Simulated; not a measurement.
## The (101) surface of rutile TiO2 in its 1x1 cell (cut with top plane 2 Ti, bottom plane 2 Ti), relaxed from an ideal cut (the real face may reconstruct), outermost plane spacing 0.76 Å in the ideal cut (one of several cuts of this face), with 2 Ti a cell over the bulk's ratio (in the relaxation 4 O–Ti bonds formed; O ended outermost)

All values below come from PBE (plane waves to 420 eV, PAW).

Set-up: 32 atoms, O20Ti12, 12.5 Å thick at the start; mesh 6x5x1; 0.025 eV smearing; dipole correction on; all atoms relaxed; start symmetry kept, larger cells not searched; no spin (no spin-polarised run to compare, though such a face may carry moments), no spin-orbit, no U. Its gap by band count is narrow, 0.20 eV on this mesh, and the smearing reaches across it.

- ionisation potential (bulk valence edge below the top vacuum level) = 5.62 eV
- energy released by relaxation = 5.44 eV
- cost = roughly 40 core-minutes
